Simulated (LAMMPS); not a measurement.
Melting line of GaN (wurtzite) by solid-liquid coexistence.

Computed with classical MD, pair style sw, file GaN.sw; code LAMMPS.

```tsv
P (GPa)	melting point	enthalpy of fusion	solid	liquid
0	3890 ± 78 K	1.1 eV/atom	12.25 Å³/atom	14.58 Å³/atom
2	4030 ± 81 K	1.0 eV/atom	12.17 Å³/atom	13.60 Å³/atom
5	4070 ± 81 K	1.0 eV/atom	12.00 Å³/atom	12.81 Å³/atom
```

Caution: at ambient pressure real GaN sublimes or decomposes before or as it melts, so this liquid is the model's.

Caution: the error of the potential's melting point is set to 2 % at least, a picked allowance for cell size and run length.

Compare the slope of the melting line with the Clausius-Clapeyron value from the lowest pressure. T ΔV/ΔH = 3889 K × 2.33 Å³ / 1.053 eV = 54 K/GPa (1 eV/Å³ = 160.2 GPa); the first two rows give 70 K/GPa, within the errors of the melting points.
